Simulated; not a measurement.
(Al,Ga)As: Al5Ga3As8

A 32-atom cell of (Al,Ga)As started in the zinc blende structure, site fractions Al 0.625, Ga 0.375, short-range order -0.07 in the first shell of the mixed sites (0 is random, a negative value favours unlike neighbours), space group Cm at the end.

The mixing enthalpy is taken against the end members in the zinc blende type, relaxed in the same cell and mesh.

Level of theory: PBE (plane waves to 420 eV, PAW). Scalar-relativistic, without spin–orbit coupling; PBE gaps are too small against experiment. Its k-point mesh 3×3×3, Fermi–Dirac width 0.01 eV.

```
Quantity                                                                                                Value
----------------------------------------------------------  -------------------------------------------------
volume per atom                                                                                      23.57 Å³
Al–As bonds                                                      2.480 Å on average, from 2.479 to 2.482 (40)
As–Ga bonds                                                      2.489 Å on average, from 2.485 to 2.491 (24)
mixing enthalpy per site of the mixed sublattice                                                        6 meV
departure of the mean lattice parameter from Vegard's line  under 0.15 %, inside the noise of the relaxations
PBE gap over the mesh and listed points off it                                                        1.11 eV
```

```
CELL_PARAMETERS angstrom
     -5.73480     5.73487     5.73470
      5.73487    -5.73480     5.73470
      5.73461     5.73461    -5.73463
ATOMIC_POSITIONS crystal
  Al 0.99971 0.24969 0.74990
  Al 0.00019 0.50019 0.49965
  Al 0.00026 0.74986 0.24984
  Al 0.25007 0.00012 0.75042
  Al 0.99985 0.99969 0.99986
  Ga 0.25007 0.25002 0.49997
  Al 0.24986 0.50026 0.24984
  Al 0.50012 0.75007 0.75042
  Ga 0.24975 0.74975 0.99975
  Ga 0.50004 0.00004 0.50022
  Ga 0.50001 0.25034 0.25009
  Al 0.74969 0.49971 0.74990
  Al 0.49969 0.49985 0.99986
  Ga 0.75002 0.75007 0.49997
  Ga 0.75034 0.00001 0.25009
  Al 0.75012 0.25012 0.00024
  As 0.24983 0.49901 0.99979
  As 0.25002 0.75002 0.74913
  As 0.24927 0.99926 0.50014
  As 0.50006 0.25010 0.99934
  As 0.24918 0.25010 0.24912
  As 0.50079 0.50083 0.75086
  As 0.49926 0.74927 0.50014
  As 0.75010 0.00006 0.99934
  As 0.50013 0.00013 0.25008
  As 0.75070 0.25070 0.75071
  As 0.75089 0.49994 0.50082
  As 0.99901 0.74983 0.99979
  As 0.75010 0.74918 0.24912
  As 0.00083 0.00079 0.75086
  As 0.99994 0.25089 0.50082
  As 0.00011 0.50011 0.24995
```
